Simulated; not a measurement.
# Parameter sweep on CsPbI3 (Pm-3m, 5 atoms in the cell)

```yaml
crystal:
  lattice:
    - [6.37931, 0.00000, 0.00000]
    - [0.00000, 6.37931, 0.00000]
    - [0.00000, 0.00000, 6.37931]
  atoms:
    - { symbol: Cs, position: [0.50000, 0.50000, 0.50000] }
    - { symbol: Pb, position: [0.00000, 0.00000, 0.00000] }
    - { symbol: I, position: [0.00000, 0.00000, 0.50000] }
    - { symbol: I, position: [0.50000, 0.00000, 0.00000] }
    - { symbol: I, position: [0.00000, 0.50000, 0.00000] }
```

Base run A: PBE, PAW files, self-consistent single point.

Its settings: kpoints.mp_grid.grid = 4 4 4; hamiltonian.xc = pbe; hamiltonian.pseudopotentials = {kind: paw} (the program's default PAW files); scf.occupations.method = fixed.

The starting cell comes from a database of computed structures (which also holds hypothetical and non-ambient phases and stackings), without a prior relaxation at this level. Its lattice was rescaled by a random factor within 2.5 % of one. Spin-orbit coupling is off. The program's pressure includes its estimate of the finite-basis (Pulay) stress.

A dash stands where there is no value to compare (another energy zero or no entropy term, no result, no spin, no clean gap, or a mesh too coarse for one). 

```json
[
 {"run": "A", "change": "base", "pressure (GPa)": "0.20", "gap on the mesh (eV)": "1.462", "dispersion energy (eV/atom)": "–"},
 {"run": "B", "change": "hamiltonian.dispersion: default → d3bj [PBE-D3BJ]", "pressure (GPa)": "-0.55", "gap on the mesh (eV)": "1.462", "dispersion energy (eV/atom)": "-0.237"},
 {"run": "C", "change": "hamiltonian.dispersion: default → d3bjatm [PBE-D3BJ-ATM]", "pressure (GPa)": "-0.50", "gap on the mesh (eV)": "1.462", "dispersion energy (eV/atom)": "-0.230"},
 {"run": "D", "change": "hamiltonian.dispersion: default → d4 [PBE-D4]", "pressure (GPa)": "-0.56", "gap on the mesh (eV)": "1.462", "dispersion energy (eV/atom)": "-0.249"},
 {"run": "E", "change": "hamiltonian.xc: pbe → revpbe; hamiltonian.dispersion: default → d4 [revPBE-D4]", "pressure (GPa)": "-0.16", "gap on the mesh (eV)": "1.514", "dispersion energy (eV/atom)": "-0.363"}
]
```

Run C against A: The pressure goes from 0.20 to -0.50 GPa and the gap on the mesh stays at 1.462 eV.

Run D against A: The pressure goes from 0.20 to -0.56 GPa and the gap on the mesh stays at 1.462 eV.

Keys are those of the program.
